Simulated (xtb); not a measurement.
xtb 6.7.1, GFN2-xTB: Sn(Br)2(OEt)(NMe2) (CC[O][Sn]([Br])([Br])[N](C)C), 20 atoms. The geometry is a generated start, not checked to be a minimum at this level.

```yaml
run_flags: --grad
method: GFN2-xTB
"--acc": 1 (default)
"--etemp (K)": 300 (default)
basis_functions: 65
valence_electrons: 56
```

```xyz
20

C      3.8823    -0.1709    -0.0818
C      2.5253     0.4070     0.3076
O      1.5868    -0.0918    -0.5922
Sn    -0.3340     0.6018    -0.8737
Br    -0.8256    -0.0853    -3.2692
Br    -0.1268     3.1349    -0.7078
N     -1.8834    -0.2399     0.5782
C     -3.0232     0.6143     0.7119
C     -2.2453    -1.5673     0.1869
H      4.1298     0.1201    -1.0991
H      4.6388     0.2064     0.6011
H      3.8477    -1.2563    -0.0262
H      2.5775     1.5025     0.2609
H      2.2771     0.1097     1.3330
H     -3.5707     0.2907     1.6021
H     -2.7064     1.6435     0.8757
H     -3.7116     0.5679    -0.1398
H     -2.8060    -2.0152     1.0133
H     -1.3477    -2.1668     0.0251
H     -2.8846    -1.6054    -0.7058
```

One run each on 1 thread. Values of broydamp tried: 0.02, 0.05, 0.1, 0.2, 0.4 (default), 0.6, 0.8, 1.

How does the count of SCC iterations change with broydamp, and where is it least?

Fewest SCC iterations, within one of each other: 0.2 with 21, 0.4 (default) with 20. The count rises to 32 at 0.02. All converge to one solution.

| broydamp | SCC iterations | end |
|---|---|---|
| 0.02 | 32 | same solution |
| 0.05 | 27 | same solution |
| 0.1 | 23 | same solution |
| 0.2 | 21 | same solution |
| 0.4 (default) | 20 | same solution |
| 0.6 | 22 | same solution |
| 0.8 | 23 | same solution |
| 1 | 25 | same solution |
